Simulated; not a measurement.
```cif
data_Si2
_chemical_formula_sum 'Si2'
_space_group_name_H-M_alt 'P 1'
_space_group_IT_number 1
_cell_length_a 3.81985
_cell_length_b 3.81985
_cell_length_c 3.81985
_cell_angle_alpha 60.000
_cell_angle_beta 60.000
_cell_angle_gamma 60.000
loop_
_space_group_symop_operation_xyz
  'x, y, z'
loop_
_atom_site_label
_atom_site_type_symbol
_atom_site_fract_x
_atom_site_fract_y
_atom_site_fract_z
_atom_site_occupancy
Si1 Si 0.00000 0.00000 0.00000 1
Si2 Si 0.25000 0.25000 0.25000 1
```

**Question.** What linear thermal expansion coefficient does the quasi-harmonic free energy on DFT at the LDA level give at 200 K, and what isobaric heat capacity per mole of formula units and Grüneisen parameter?

**Answer.** α = 1.2 × 10⁻⁶ K⁻¹; C_P = 15.8 J/(mol K); γ = 0.25. No phase change or melting is allowed for: the numbers belong to this structure as given.
